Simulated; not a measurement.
Input and output of a dielectric-response calculation for AgI (F-43m, 2 atoms in the cell).

Method: LDA (PW92), default PAW files made with PBE (plane waves).

```
AgI
1.0
    0.00000     3.26625     3.26625
    3.26625     0.00000     3.26625
    3.26625     3.26625     0.00000
Ag I
1 1
Direct
  0.00000   0.00000   0.00000
  0.25000   0.25000   0.25000
```

Reference input (self-consistent single point, DFT, LDA (PW92), plane waves, default PAW files made with PBE): basis.ecutwfc = 420 eV; kpoints.mp_grid.grid = 7 7 7; hamiltonian.xc = lda; hamiltonian.pseudopotentials = {kind: paw} (the program's default PAW files); scf.occupations.method = fermi_dirac; scf.occupations.width = 0.05 eV. This run's input differs from it in these lines:

Input:
```diff
@@ -12,3 +12,3 @@
   mp_grid:
-    grid: [7, 7, 7]
+    grid: [5, 5, 5]
 hamiltonian:
@@ -19,8 +19,4 @@
   occupations:
-    method: fermi_dirac
-    width: 0.05
-output:
-  forces: true
-  eigenvalues: true
-  stress: true
+    method: fixed
+dielectric: {}
```

Output (repeated stretches shortened):

```
SCF iter   1: F=—  HF=-14814.256897 eV  |F-HF|=—  |Δ(HF+E_count)|=         —  Δρ=7.20e-3  dr2=2.86e-2  ethr=1.77e-3  ⟨swp⟩=5.1  Hψ=2394  notcnv=0  defer=50
all-band conjugate gradients solve this SCF's bands
preconditioner: auto → none
SCF iter   2: F=—  HF=-14814.249781 eV  |F-HF|=—  |Δ(HF+E_count)|=   7.12e-3  Δρ=3.49e-3  dr2=5.49e-3  ethr=7.96e-5  ⟨swp⟩=2.6  Hψ=1342  notcnv=0  defer=50
SCF iter   3: F=—  HF=-14814.248452 eV  |F-HF|=—  |Δ(HF+E_count)|=   1.33e-3  Δρ=1.57e-3  dr2=8.13e-4  ethr=1.52e-5  ⟨swp⟩=2.9  Hψ=1132  notcnv=0  defer=50
   [... lines left out ...]
SCF iter   6: F=—  HF=-14814.248340 eV  |F-HF|=—  |Δ(HF+E_count)|=   1.76e-5  Δρ=9.53e-6  dr2=3.61e-8  ethr=3.96e-9  ⟨swp⟩=2.1  Hψ=804  notcnv=0  defer=49
SCF iter   7: F=—  HF=-14814.248340 eV  |F-HF|=—  |Δ(HF+E_count)|=   3.62e-9  Δρ=2.30e-6  dr2=3.17e-9  ethr=1.00e-10  ⟨swp⟩=2.0  Hψ=972  notcnv=0  defer=48
SCF iter   8: F=—  HF=-14814.248340 eV  |F-HF|=—  |Δ(HF+E_count)|=  9.42e-10  Δρ=5.03e-7  dr2=1.51e-10  ethr=8.80e-12  ⟨swp⟩=2.0  Hψ=721  notcnv=0  defer=48
SCF iter   9: F=-14814.248340 eV  HF=-14814.248340 eV  |F-HF|=3.64e-12  |Δ(HF+E_count)|=  3.27e-11  Δρ=2.19e-8  dr2=4.27e-13  ethr=1.00e-12  ⟨swp⟩=6.6  Hψ=2310  notcnv=0
SCF 1 converged in 9 iterations: F = -14814.248340 eV  dr2 = 4.27e-13
DFPT response loops at Γ: preconditioner auto → none (the input reference at scf.mixing.eps_inf says where Resta's filter doesn't serve); β = 0.50 …
── the response to a field inside a basis, on 8×8×8 k-points: an SCF that follows is theirs, and a resumed run solves both again ──
Crystal: 2 atoms, lattice volume = 69.691 Å³
Bands: 19, of which v1, the nominal top of the filled ones, is band 18 counted from 1 (17 counted from 0)
k-points: 60
Initial density: handed on by an earlier stage of this run
Initial wavefunctions: pseudopotential atomic-orbital guess (no wavefunctions were taken with the density)
Eigensolver: Dense (60 Hₖ)
   [... lines left out ...]
Free energy (F): -14814.248340 eV
Fermi energy:    6.227762 eV
   [... lines left out ...]
        -0.00000    0.00000    1.27431
    site 1:
        -1.27431   -0.00000   -0.00000
         0.00000   -1.27431   -0.00000
         0.00000   -0.00000   -1.27431
  Z* charge neutrality: 3.572e-4 e pre-enforcement
  solved inside a basis spanned on kpoints, on 8×8×8 k-points transformed towards the longest dipole: ε∞ is read to err by 1.5e-2, Z* by 2.0e-2 e (field_mesh …
```

The ground state on the 5×5×5 mesh converged in 9 iterations, and the second SCF, on the 8×8×8 mesh of the response, in 5. 

Summary of the result:
* **Free energy E − TS (on the zero of these files)**: -14814.2483 eV
* **Top of the valence band (on the code's own zero)**: 6.23 eV
* **Gap on the k-point mesh**: 1.05 eV
* **ε∞, with the response solved on 8×8×8 k-points (xx, yy, zz)**: 5.64, 5.64, 5.64
* **Born charges, on the same 8×8×8 k-points (mean of the diagonal, e)**: Ag 1.27, I -1.27

The starting cell has typed, rounded lattice constants, without a prior relaxation at this level. Its lattice was rescaled by up to half a per cent. Spin-orbit coupling is off.
